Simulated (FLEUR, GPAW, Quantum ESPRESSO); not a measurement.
One structure in several programs: NiO (Fm-3m, 4 atoms in the cell)

Self-consistent single point.

```xyz
4
Lattice="4.2816 2.1408 2.1408 2.1408 4.2816 2.1408 2.1408 2.1408 4.2816" Properties=species:S:1:pos:R:3 pbc="T T T"
Ni     0.0000     0.0000     0.0000
Ni     4.2816     4.2816     4.2816
O      2.1408     2.1408     2.1408
O      6.4224     6.4224     6.4224
```
Moments meant for the start (each program seeds them in its own way; μB, in the order of the atoms Ni Ni O O): 2.0 -2.0 0.0 0.0.

Shared settings, as Quantum ESPRESSO writes them: occupations = smearing; smearing = fermi-dirac; degauss = 0.0036749 Ry; nspin = 2; K_POINTS = automatic 2 2 2 0 0 0. Potentials and cutoffs stand in the table.

```
code                                                                     model  gap on the mesh (eV)           cutoff
----------------  ------------------------------------------------------------  --------------------  ---------------
FLEUR             PBE, all-electron FLAPW (FLEUR), scalar-relativistic valence                 1.477  Kmax 4.5 1/bohr
Quantum ESPRESSO                     PBE, PSlibrary PAW (PBE) pseudopotentials                 1.492            55 Ry
GPAW                              PBE, GPAW PAW datasets PBE (gpaw-data 1.0.1)                 1.501           950 eV
```

Gaps are read on the mesh. Another mesh or the band path gives a smaller gap, so these values are not converged in the mesh.

On FLEUR's run: the magnetic order is the one reached from the typed start; others were not searched systematically.

The spread over the programs that give each value: gap on the mesh within 0.024 eV.

FLEUR treats all electrons, but the usual bases taken here (sphere radii, linearisation, local orbitals, empty states) were not tested for convergence, so the values are no reference for the others. 

On the base mesh (7 7 7 0 0 0) the same programs gave: Quantum ESPRESSO pressure -10.47 GPa, gap on the mesh 1.041 eV; GPAW gap on the mesh 1.037 eV; FLEUR gap on the mesh 1.028 eV.

The values differ from the base mesh's, so the mesh still matters here: the table compares the programs at equal settings.

The starting cell has typed, rounded lattice constants, without a prior relaxation at this level. Its lattice was rescaled by a random factor within 2.5 % of one.

Left out of this page: the unnamed code and Elk (not drawn, or without a comparable value); ABINIT (with a known weakness of the program).
